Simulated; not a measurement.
Input and output of a self-consistent single point for a (001) slab of PbTe (cut from a parent of space group no. 225; 8 atoms in the cell) (unnamed code).

Level of theory: PBE (plane waves, PAW; the unnamed code).

```yaml
crystal:
  lattice:
    - [4.55421, 0.00000, 0.00000]
    - [-4.55421, 4.55421, 0.00000]
    - [0.00000, 0.00000, 23.66092]
  atoms:
    - { symbol: Pb, position: [0.00000, 0.00000, 0.43195] }
    - { symbol: Pb, position: [0.00000, 0.50000, 0.29585] }
    - { symbol: Pb, position: [0.00000, 0.00000, 0.70415] }
    - { symbol: Pb, position: [0.00000, 0.50000, 0.56805] }
    - { symbol: Te, position: [0.00000, 0.50000, 0.43195] }
    - { symbol: Te, position: [0.00000, 0.00000, 0.29585] }
    - { symbol: Te, position: [0.00000, 0.50000, 0.70415] }
    - { symbol: Te, position: [0.00000, 0.00000, 0.56805] }
```

Reference input (self-consistent single point, DFT, PBE, plane waves, default PAW files): basis.ecutwfc = 30.9 Ry; kpoints.mp_grid.grid = 4 4 1; hamiltonian.xc = pbe; hamiltonian.pseudopotentials = {kind: paw} (the program's default PAW files); scf.occupations.method = fermi_dirac; scf.occupations.width = 0.0037 Ry. This run's input differs from it in these lines:

Unnamed-code input:
```diff
@@ -18,3 +18,3 @@
 kpoints:
-  mp_grid: { grid: [4, 4, 1] }
+  mp_grid: { grid: [6, 6, 1] }
 hamiltonian:
```

The program printed (abridged):

```
SCF iter   1: F=—  HF=-75548.147555 eV  |F-HF|=—  |Δ(HF+E_count)|=         —  Δρ=8.03e-4  dr2=1.92e-2  ethr=1.77e-3  ⟨swp⟩=10.2  Hψ=3290  notcnv=0  defer=3
all-band conjugate gradients solve this SCF's bands
preconditioner: auto → Resta (q_TF=auto, 2.157 Å⁻¹)
SCF iter   2: F=—  HF=-75548.146471 eV  |F-HF|=—  |Δ(HF+E_count)|=   1.08e-3  Δρ=5.83e-4  dr2=2.19e-2  ethr=1.60e-5  ⟨swp⟩=2.6  Hψ=1336  notcnv=0  defer=35
   [... lines left out ...]
SCF iter   5: F=—  HF=-75548.144728 eV  |F-HF|=—  |Δ(HF+E_count)|=   1.07e-4  Δρ=4.08e-5  dr2=1.11e-5  ethr=7.63e-8  ⟨swp⟩=3.0  Hψ=1335  notcnv=0  defer=33
SCF iter   6: F=—  HF=-75548.144733 eV  |F-HF|=—  |Δ(HF+E_count)|=   4.66e-6  Δρ=1.32e-5  dr2=2.23e-6  ethr=9.26e-9  ⟨swp⟩=2.0  Hψ=1177  notcnv=0  defer=33
SCF iter   7: F=—  HF=-75548.144733 eV  |F-HF|=—  |Δ(HF+E_count)|=   6.69e-8  Δρ=3.96e-6  dr2=1.25e-7  ethr=1.86e-9  ⟨swp⟩=2.0  Hψ=1277  notcnv=0  defer=33
SCF iter   8: F=-75548.144733 eV  HF=-75548.144733 eV  |F-HF|=2.76e-9  |Δ(HF+E_count)|=   1.45e-7  Δρ=1.08e-6  dr2=1.39e-8  ethr=8.33e-11  ⟨swp⟩=12.9  Hψ=3469  notcnv=0
SCF 1 converged in 8 iterations: F = -75548.144733 eV  dr2 = 1.39e-8
Free energy (F): -75548.144733 eV
Internal energy: -75548.144726 eV  (E = F + TS)
E sigma→0 (E₀):  -75548.144730 eV
Entropy (-TS):   -0.000006 eV (-0.001 meV/atom)
Fermi energy:    3.261429 eV
--- Forces (eV/Å), atoms counted from 1 ---
  atom   1  Pb     0.00000000     0.00000000    -0.36221908
  atom   2  Pb     0.00000000     0.00000000     0.29588646
  atom   3  Pb     0.00000000     0.00000000    -0.29588646
  atom   4  Pb     0.00000000     0.00000000     0.36221908
  atom   5  Te     0.00000000     0.00000000    -0.32969007
  atom   6  Te     0.00000000     0.00000000    -0.07589962
  atom   7  Te     0.00000000     0.00000000     0.07589962
  atom   8  Te     0.00000000     0.00000000     0.32969007
--- Stress (GPa, compression-positive) ---
        1.134884       0.000000       0.000000
        0.000000       1.134884       0.000000
        0.000000       0.000000       0.033446
  P = ⅓ Tr σ = 0.7677 GPa (7.677 kbar)
  The stress holds the Pulay correction. Without it, at fixed plane waves, as pw.x and ABINIT print it: P = 0.7555 GPa
```

The run converged in 8 iterations. Against the reference run the free energy falls by 2.8 meV/atom, the largest force hardly changes (0.363 to 0.362 eV/Å) and the gap on the mesh goes from 1.166 to 1.113 eV.

The starting cell has typed, rounded lattice constants, without a prior relaxation at this level. The slab is cut from that crystal, and its faces are unrelaxed. Its lattice was rescaled by up to half a per cent. Spin-orbit coupling is off. Spin polarisation is off, though cut faces can carry moments; a gap of a slab can lie between surface states. Another mesh or the band path of this cell gives a smaller gap, so this value is not converged in the mesh.
